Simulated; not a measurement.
How the bulk modulus B0 of BaN (model structure, started from the ZnS type, F-43m, No. 216, 2 atoms in the cell) moves with the method

No measured value is used here.

| level (code) | value (GPa) | cell (Å³/atom) |
|---|---|---|
| LDA | 47.7 | 25.49 |
| PBE | (withheld) | 27.83 |
| PBEsol | 43.8 | 26.37 |
| r²SCAN | 41.3 | 27.60 |

Task: Fill in the missing entries.

Result: 
- PBE, value (GPa): 39.4

LDA, PBE, PBEsol, r²SCAN: the bulk modulus is −V dP/dV from two relaxed cells at ±2 % in volume. Each level is taken at its own relaxed cell. All runs are without spin polarisation and give a metal with a hole in the N 2p bands; a ferromagnetic state, which may lie lower, was not tried. Cutoffs differ between the levels. The program's density-functional and Hartree–Fock values are scalar-relativistic unless marked +SOC, with PAW data made under PBE.

A model structure was made by putting elements into a prototype or built by hand; it is no filed structure, need not be a known phase, and can be a saddle point held by its symmetry.
